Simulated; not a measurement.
# Several settings converged on InSb (F-43m, 2 atoms in the cell)

```xyz
2
Lattice="0.0000 3.2303 3.2303 3.2303 0.0000 3.2303 3.2303 3.2303 0.0000" Properties=species:S:1:pos:R:3 pbc="T T T"
In     0.0000     0.0000     0.0000
Sb     1.6151     1.6151     1.6151
```

Base method: LDA (PW92), PAW files made with PBE (plane waves).

Base settings: basis.ecutwfc = 420 eV; kpoints.mp_grid.grid = 7 7 7; hamiltonian.xc = lda; hamiltonian.pseudopotentials = {kind: paw} (the program's default PAW files); scf.occupations.method = fermi_dirac; scf.occupations.width = 0.01 eV.

The count of work is k-points × plane waves × bands × iterations; it is no time. Core times come from one kind of shared machine, to one figure; runs under 30 s give none.

**Zone-centre phonons against the mesh**

In this ladder: phonons.method = dfpt.

Frequencies are those of the unrelaxed cell, without the LO-TO term of polar crystals.

Only quantities that move along the ladder and can be compared are tabulated.

| kpoints.mp_grid.grid | highest zone-centre frequency (cm⁻¹) | core time / last (rough) |
|---|---|---|
| 3 3 3 | 0.0 (the acoustic modes; the optical ones come out imaginary on this coarse mesh) | – |
| 4 4 4 | 106.8 | – |
| 5 5 5 | 139.8 | – |
| 6 6 6 | 155.2 | – |
| 9 9 9 | 170.8 | – |
| 11 11 11 | 173.9 | 0.2 |
| 13 13 13 | 175.3 | 0.3 |
| 16 16 16 | 176.4 | 0.6 |
| 20 20 20 | 176.9 | 1 |

Coarsest kpoints.mp_grid.grid that holds the highest zone-centre frequency within 10 cm⁻¹ of the last step, with all finer ones: 9 9 9; the step before is off by 22 cm⁻¹.

**The size of a vacancy's supercell**

On InSb (F-43m, 4 atoms in the cell), and larger cells.

Steps: 2 x 1 x 1 supercell, one Sb atom taken out, nothing relaxed; 2 x 2 x 1 supercell, one Sb atom taken out, nothing relaxed; and so on, with the mesh thinned in proportion.

Only quantities that move along the ladder and can be compared are tabulated.

```tsv
atoms	energy of the cell with the vacancy less the whole one (holds the removed atom on the program's zero: only its change counts) (eV)	count of work / last
4	6337.781	0.10
8	6338.091	0.24
16	6338.220	0.24
24	6338.440	1.0
```

Smallest size that holds the energy of the cell with the vacancy less the whole one (holds the removed atom on the program's zero: only its change counts) within 0.1 eV: not settled: the last two steps still differ by 0.22 eV, over half the tolerance, so the ladder does not show it.

On the base run: the starting cell has typed, rounded lattice constants, without a prior relaxation at this level. Its lattice was rescaled by up to half a per cent. The run gives no clean gap (levels at the Fermi energy touch, overlap or are partly filled at this smearing), which alone does not show that the compound is a metal.

Left out of this page: 2 runs of the series stopped by limits of time or memory.

Keys are those of the program.
